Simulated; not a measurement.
How the enthalpy of formation of GeS (model structure, started from the 4H type, P6₃mc, No. 186, 8 atoms in the cell) moves with the method

No measured value is used here.

```json
[
 {"level (code)": "PBE", "value (eV/atom)": "-0.106"},
 {"level (code)": "PBEsol", "value (eV/atom)": "-0.102"},
 {"level (code)": "PBE-D3(BJ)", "value (eV/atom)": "-0.133"}
]
```

PBE-D3(BJ): a distance lies near a switch of the dispersion term, which can move the cell. Each level is taken at its own relaxed cell. The program's density-functional and Hartree–Fock values are scalar-relativistic unless marked +SOC, with PAW data made under PBE.

A model structure was made by putting elements into a prototype or built by hand; it is no filed structure, need not be a known phase, and can be a saddle point held by its symmetry.

The program is an electronic-structure code.
